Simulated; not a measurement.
Results of r²SCAN (plane waves, PAW) for BaAl4 (I4/mmm, No. 139).

Numerical settings: plane-wave cutoff 560 eV, 18×18×18 k mesh, Fermi–Dirac smearing 0.05 eV, scalar-relativistic PAW data made under PBE.

The cell is scaled about its equilibrium volume:

Shape and atoms are relaxed at each volume.

```
V (Å³/atom)  P (GPa)   c (Å)  a (Å)
-----------  -------  ------  -----
22.680          2.42  11.205  4.499
23.152          1.15  11.266  4.533
23.625          0.01  11.329  4.567
24.097         -1.03  11.390  4.600
24.570         -1.96  11.452  4.632
```

Note: the bulk modulus comes from volumes at which shape and atoms were relaxed.
